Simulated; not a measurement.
## Ge_Mo (bcc Mo host)

These are PBE, PAW (plane waves to 420 eV) values and carry that method's errors. Details: 54-site cell; 4×4×4 shifted k-points; start: the Mo site; not converged in cell size; the relaxation kept the symmetry of the starting site.

Neighbours after relaxation, in Å: of the Ge atom: Mo 2.76, Mo 2.76, Mo 2.76, Mo 2.76, Mo 2.76, Mo 2.76, Mo 2.76, Mo 2.76 (the full first shell of the bcc site).

Formation energies E_f are those of the neutral cell. Chemical conditions: host crystal and elements as references (Δμ(Mo) = 0.00 eV, Δμ(Ge) = 0.00 eV; Ge taken from its element, since no compound that bounds it was computed at this level; only phases computed here count, gases as isolated molecules at 0 K). Reference phases: Ge: germanium, Mo: bcc Mo.

| charge | moment (μB) | point group | largest move off a lattice site (Å) | E_f, host crystal and elements as references (eV) |
|---|---|---|---|---|
| 0 | not spin-polarised | Oh | 0.03 | 0.05 |

Point groups are those of the whole cell at tolerances of 0.03 and 0.1 Å ("near" where only the looser one holds); none is given for unsettled states.

All states together cost around 10 core-minutes (rough).
